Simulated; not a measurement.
```
CELL_PARAMETERS angstrom
      6.13387     0.00000     0.00000
      0.00000     6.13387     0.00000
      3.06693    -3.06693     5.83363
ATOMIC_POSITIONS crystal
  Ag 0.25000 0.25000 0.50000
  Ag 0.00000 0.00000 0.00000
  In 0.75000 0.75000 0.50000
  In 0.50000 0.50000 0.00000
  Se 0.37555 0.62500 0.75000
  Se 0.87445 0.12500 0.75000
  Se 0.12500 0.37555 0.25000
  Se 0.62500 0.87445 0.25000
```

No spin polarisation.

Computed with PBEsol (plane waves to 420 eV, PAW, no spin-orbit coupling). Γ-centred 8×8×8 mesh, Fermi–Dirac width 0.05 eV.

Question: What is the computed mean in-plane stress (compression positive)?

Answer: -0.5 GPa.

Question: Predict the space group.

Answer: I-42d (No. 122).

The cells carry an imposed strain or load. No phonon test of stability was made. The cell was made from InAgSe2 in the chalcopyrite structure (space group I-42d, No. 122) by this change: biaxial strain +1.21 %, plane normal [001], relaxed out of plane.

The program is a quantum-chemistry and plane-wave code.
